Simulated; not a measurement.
Starting geometry of a relaxation of a model of amorphous titania (Ti$_{16}$O$_{32}$), as a machine-learned potential (CHGNet) left it. It is a model cell: composition and starting density were chosen by hand, and all elements were melted together.

```yaml
crystal:
  lattice:
    - [8.21457, 0.00000, 0.00000]
    - [0.00000, 8.21457, 0.00000]
    - [0.00000, 0.00000, 8.21457]
  atoms:
    - { symbol: Ti, position: [0.44788, 0.94066, 0.67347] }
    - { symbol: Ti, position: [0.16391, 0.02096, 0.99631] }
    - { symbol: Ti, position: [0.27157, 0.63998, 0.84667] }
    - { symbol: Ti, position: [0.07551, 0.55484, 0.52036] }
    - { symbol: Ti, position: [0.33835, 0.80009, 0.24913] }
    - { symbol: Ti, position: [0.97693, 0.20143, 0.35250] }
    - { symbol: Ti, position: [0.22410, 0.23129, 0.69975] }
    - { symbol: Ti, position: [0.53542, 0.29506, 0.89515] }
    - { symbol: Ti, position: [0.64757, 0.49668, 0.26686] }
    - { symbol: Ti, position: [0.23148, 0.37228, 0.11892] }
    - { symbol: Ti, position: [0.87928, 0.44032, 0.87832] }
    - { symbol: Ti, position: [0.56300, 0.12594, 0.20659] }
    - { symbol: Ti, position: [0.73260, 0.68458, 0.63593] }
    - { symbol: Ti, position: [0.83480, 0.07554, 0.77680] }
    - { symbol: Ti, position: [0.84968, 0.85119, 0.17911] }
    - { symbol: Ti, position: [0.10017, 0.90365, 0.52035] }
    - { symbol: O, position: [0.08145, 0.19512, 0.14087] }
    - { symbol: O, position: [0.70717, 0.39971, 0.02896] }
    - { symbol: O, position: [0.35615, 0.01795, 0.18073] }
    - { symbol: O, position: [0.91895, 0.06169, 0.56807] }
    - { symbol: O, position: [0.23899, 0.45481, 0.66008] }
    - { symbol: O, position: [0.02429, 0.21541, 0.82707] }
    - { symbol: O, position: [0.45767, 0.72491, 0.75803] }
    - { symbol: O, position: [0.37128, 0.89758, 0.47671] }
    - { symbol: O, position: [0.39700, 0.47794, 0.95135] }
    - { symbol: O, position: [0.49067, 0.65365, 0.20969] }
    - { symbol: O, position: [0.08852, 0.49473, 0.98159] }
    - { symbol: O, position: [0.09654, 0.40721, 0.33669] }
    - { symbol: O, position: [0.63115, 0.55223, 0.48265] }
    - { symbol: O, position: [0.23054, 0.79166, 0.02832] }
    - { symbol: O, position: [0.44828, 0.33052, 0.23589] }
    - { symbol: O, position: [0.13543, 0.73264, 0.67921] }
    - { symbol: O, position: [0.82308, 0.63765, 0.20794] }
    - { symbol: O, position: [0.17670, 0.14487, 0.49810] }
    - { symbol: O, position: [0.30412, 0.21369, 0.95340] }
    - { symbol: O, position: [0.79257, 0.64267, 0.84741] }
    - { symbol: O, position: [0.61299, 0.09904, 0.99378] }
    - { symbol: O, position: [0.76123, 0.26057, 0.31580] }
    - { symbol: O, position: [0.67808, 0.91803, 0.69064] }
    - { symbol: O, position: [0.01050, 0.96253, 0.29693] }
    - { symbol: O, position: [0.45569, 0.18469, 0.69161] }
    - { symbol: O, position: [0.67370, 0.93977, 0.27571] }
    - { symbol: O, position: [0.16598, 0.71590, 0.36526] }
    - { symbol: O, position: [0.73066, 0.27280, 0.76391] }
    - { symbol: O, position: [0.91026, 0.47039, 0.63458] }
    - { symbol: O, position: [0.23108, 0.98775, 0.77165] }
    - { symbol: O, position: [0.90271, 0.75273, 0.51005] }
    - { symbol: O, position: [0.93025, 0.95016, 0.97185] }
```

All values below come from PBE, scalar-relativistic without spin-orbit coupling (plane waves to 420 eV, PAW). Sampling: the zone centre alone; Fermi-Dirac width 0.02 eV; no spin polarisation. The cell is held.

Cut-offs for bonds: Ti-Ti 3.12 Å, Ti-O 2.52 Å, O-O 1.58 Å. Two cations that share two anions don't count as bonded, nor two that share one unless they lie closer than Ti-Ti 3.04 Å.

Problem. What does the relaxation do?

Solution. The energy falls by 29 meV/atom in 26 steps, and the largest force component goes from 0.52 to 0.017 eV/Å. The calculation finished and met its thresholds. A later point on a denser mesh shows stress components of up to 5.2 GPa. Mean coordination at one set of cut-offs (metal atoms count anions alone where O, N, F or Cl are present): Ti 5.81 to 5.88, O 2.91 to 2.94.

Problem. Which 6 atoms move most, and how (Å, apart from the cell's own change and a common shift)?

Solution. 
```json
[
 {"atom": "O20", "dx": "0.29", "dy": "-0.84", "dz": "1.06"},
 {"atom": "O45", "dx": "0.15", "dy": "-0.55", "dz": "-0.96"},
 {"atom": "O40", "dx": "-0.48", "dy": "0.46", "dz": "0.62"},
 {"atom": "O36", "dx": "0.23", "dy": "-0.31", "dz": "-0.56"},
 {"atom": "O43", "dx": "-0.36", "dy": "0.37", "dz": "-0.34"},
 {"atom": "O28", "dx": "0.50", "dy": "0.26", "dz": "-0.12"}
]
```
